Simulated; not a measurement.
## Si (diamond structure), cut as [110] fin, 2.05 nm by 6.19 nm, 4 periods a cell, H-ended

All values below come from PBE, support functions at accuracy medium on the grid of 420 eV (PAW).

Basis: localised support functions (accuracy medium) on a full density matrix. k-points: zone centre alone; occupations: fixed; spin polarisation not allowed. Spin-orbit coupling is left out.

 The period along the axis is held at the bulk value.

Levels round the gap, from the highest filled one. The participation number counts the atoms that a level spreads over, the last column its weight on the ending and the atoms that carry it.

```tsv
level	E (eV)	participation number	weight
filled, level 2165	…	520	0.05
filled, level 2166	-0.05	583	0.04
filled, level 2167	-0.05	745	0.07
filled, level 2168	-0.04	522	0.03
filled, level 2169	-0.04	696	0.05
filled, level 2170	-0.04	539	0.03
filled, level 2171	-0.03	525	0.05
filled, level 2172	0.00	601	0.06
empty, level 2173	…	637	0.06
empty, level 2174	0.93	611	0.03
empty, level 2175	0.96	570	0.04
empty, level 2176	1.03	654	0.05
empty, level 2177	1.04	525	0.04
empty, level 2178	1.06	677	0.14
empty, level 2179	1.12	512	0.04
empty, level 2180	…	629	0.05
```

### Question
Fill in the missing entries.

### Answer

- empty, level 2173, E (eV): 0.89
- empty, level 2180, E (eV): 1.14
- filled, level 2165, E (eV): -0.07
